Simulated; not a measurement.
## BeS: thickness series

Take BeS in the zinc blende structure (space group F-43m, No. 216; a = 4.876 Å) as the base. Axes: x, y, z lie along the cube axes.

Free-standing slabs (2 atom(s) a layer) normal to [110] with 15 Å of vacuum; in-plane cell held at bulk, atoms relaxed. The single layer is no bonded sheet but a row of separate, flat zigzag Be–S chains.

The values are results of DFT with PBE, PAW potentials and a 420 eV plane-wave cutoff, spin-orbit coupling left out, not measurements.

Notes on the quantities. layer's space group: with vacuum; excess energy per area of both faces: slab less bulk energy over the cell's area: twice a surface energy.

| variant | gap character | smallest direct gap | band gap | layer's space group | excess energy per area of both faces |
|---|---|---|---|---|---|
| base | – | 5.61 eV | 3.15 eV | – | – |
| 1 layer | (withheld) | – | (withheld) | Pmm2 (No. 25) | – |
| 2 layers | indirect, Γ → Γ–X (92 % along) | 4.60 eV | 4.07 eV | Pmn2_1 (No. 31) | 0.88 J/m² |
| 3 layers | indirect, Z → X | 2.51 eV | 2.20 eV | Pmm2 (No. 25) | 1.33 J/m² |
| 4 layers | indirect, Γ → X | 3.73 eV | 3.14 eV | Pmn2_1 (No. 31) | 1.23 J/m² |
| 5 layers | indirect, Γ → X | 3.22 eV | 2.71 eV | Pmm2 (No. 25) | 1.25 J/m² |
| 6 layers | indirect, Γ → X | 3.50 eV | 2.93 eV | Pmn2_1 (No. 31) | 1.24 J/m² |
| 7 layers | indirect, Γ → X | 3.34 eV | 2.72 eV | Pmm2 (No. 25) | 1.24 J/m² |

Question: Some entries are withheld; estimate them.

Answer: 
- 1 layer, gap character: direct at U
- 1 layer, band gap: 3.18 eV

The excess energy carries the mismatch between the slab's and the bulk's meshes. Whether these cells are dynamically stable was not tested. k-point labels follow each cell's own Brillouin zone.
